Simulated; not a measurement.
**TiO2 (Pbcn, No. 60, 12 atoms in the cell; start mp-1439; high-pressure phase)**

All values below come from PBEsol (plane waves, PAW).

Run with plane-wave cutoff 520 eV, 8×6×8 k mesh (along the axes of the cell as run), Fermi–Dirac smearing 0.01 eV, no spin polarisation, scalar-relativistic PAW data made under PBE.

Cell (relaxed at this level):

```cif
data_O8Ti4
_chemical_formula_sum 'Ti4 O8'
_space_group_name_H-M_alt 'P 1'
_space_group_IT_number 1
_cell_length_a 4.53836
_cell_length_b 5.49526
_cell_length_c 4.87893
_cell_angle_alpha 90.000
_cell_angle_beta 90.000
_cell_angle_gamma 90.000
loop_
_space_group_symop_operation_xyz
  'x, y, z'
loop_
_atom_site_label
_atom_site_type_symbol
_atom_site_fract_x
_atom_site_fract_y
_atom_site_fract_z
_atom_site_occupancy
Ti1 Ti 0.50000 0.67521 0.75000 1
Ti2 Ti 0.50000 0.32479 0.25000 1
Ti3 Ti 0.00000 0.82479 0.25000 1
Ti4 Ti 0.00000 0.17521 0.75000 1
O1 O 0.72840 0.61817 0.08120 1
O2 O 0.27160 0.38183 0.91880 1
O3 O 0.77160 0.88183 0.58120 1
O4 O 0.22840 0.11817 0.41880 1
O5 O 0.22840 0.88183 0.91880 1
O6 O 0.77160 0.11817 0.08120 1
O7 O 0.27160 0.61817 0.41880 1
O8 O 0.72840 0.38183 0.58120 1
```

For TiO2 (Pbcn, No. 60, 12 atoms in the cell; start mp-1439; high-pressure phase), the band gap comes out as 2.66 eV (indirect). The smallest direct gap on the k points sampled is 2.72 eV.

The computed numbers hold no vibrational or temperature effects.

A start named mp-… is a Materials Project structure, which need not be a measured phase.
